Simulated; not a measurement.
## Effect of uniaxial stress, 8 GPa tension along x on LiNbO3

Base system: LiNbO3 (space group R-3c, No. 167; a = 5.185 Å, c = 13.689 Å (hexagonal axes)). This is the paraelectric high-temperature phase, kept centrosymmetric here with and without load, not the ferroelectric R3c phase that is stable at room temperature. Axes: x lies along a and z along c of the hexagonal cell.

The change: uniaxial stress, 8 GPa tension along x; all other stress components relax to zero.

The values are results of an electronic-structure code, r2SCAN, PAW, cutoff 500 eV, no SOC, not measurements. k-mesh 8×8×8 (Γ-centred); smearing 0.05 eV (Fermi–Dirac).

| quantity | base | changed | shift |
|---|---|---|---|
| volume per atom | 10.62 Å³ | 10.82 Å³ | +0.20 Å³ |
| shortest interatomic distance | 196.2 pm | 198.0 pm | +1.8 pm |
| energy relative to the base (free energy F) | 0 meV/atom | +9.2 meV/atom | +9.2 meV/atom |
| band gap | 2.97 eV | 2.89 eV | -0.08 eV |
| gap character | – | indirect, k = (0.125, -0.125, 0) in the run's primitive reciprocal basis → L₂ | – |
| strain response (xx, yy, zz) | – | (+3.46, −0.47, −1.04) % | – |
| secant Young's modulus along x | – | 230 GPa | – |
| mean lateral Poisson ratio | – | 0.22 | – |

Gaps are read on the SCF mesh and a high-symmetry path. Stability under load was not tested beyond the relaxation. k-point labels follow each cell's own Brillouin zone.
